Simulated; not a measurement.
The reference is BeTe in the zinc blende structure (space group F-43m, No. 216).

```
BeTe
1.0
    0.00000     2.80217     2.80217
    2.80217     0.00000     2.80217
    2.80217     2.80217     0.00000
Be Te
1 1
Direct
  0.00000   0.00000   0.00000
  0.25000   0.25000   0.25000
```

Cartesian axes are those of the cell as printed.

All numbers come from Kohn–Sham DFT with the PBEsol functional, run with PAW and 420 eV plane waves, without spin-orbit coupling.

Strains are applied to the cell and any free atomic positions relax.

One change was made to it. Results:

The shortest interatomic distance shrinks by 0.011 Å to 2.416 Å; the smallest direct gap shrinks by 0.26 eV (3.61 eV → 3.35 eV); the energy goes up by 2.8 meV/atom; the band gap decreases by 0.17 eV, from 1.84 eV to 1.67 eV.

Q: Which change produced these results?
A) tensor shear ε_xy = +1.14 %
B) tensor shear ε_xy = +2.00 %
C) tensor shear ε_xy = +1.43 %

A: C, tensor shear ε_xy = +1.43 %. For comparison, the band gap in the other runs: tensor shear ε_xy = +1.14 % gives 1.71 eV; tensor shear ε_xy = +2.00 % gives 1.57 eV.

Spin-orbit coupling, missing from the scalar runs, can matter with Te. No phonon test of stability was made.
